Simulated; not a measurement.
```
ZnS
1.0
    0.03666     2.70443     2.70443
    2.70443     0.03666     2.70443
    2.70443     2.70443     0.03666
Zn S
1 1
Direct
  0.00120   0.00120   0.00120
  0.24880   0.24880   0.24880
```

These are PBEsol with spin-orbit coupling, rigid bands (plane waves, PAW) values and carry that method's errors. Condition of this run: uniaxial stress along [111] of -2 GPa (compression positive) (the target of the relaxation). Cell: cell and atoms relaxed with PBEsol, then loaded as said.

**Question.** Predict the hole conductivity mass (n e² τ/σ) at 300 K and light doping, with σ the diagonal component along a cube axis (x, y or z). Is it heavier or lighter along [111]?

**Answer.** 0.77 mₑ from the cube-axis component. The stress makes the holes anisotropic: heavier along [111], lighter across it.

**Question.** Predict the electron conductivity mass at 300 K, for the same component and light doping.

**Answer.** 0.177 mₑ. The electrons are far less anisotropic than the holes, and slightly lighter along [111] than across it.

**Question.** And the band gap?

**Answer.** 1.98 eV at this level; semilocal functionals usually fall short of the measured gap.

Rigid bands, one relaxation time for all states, no polarons.
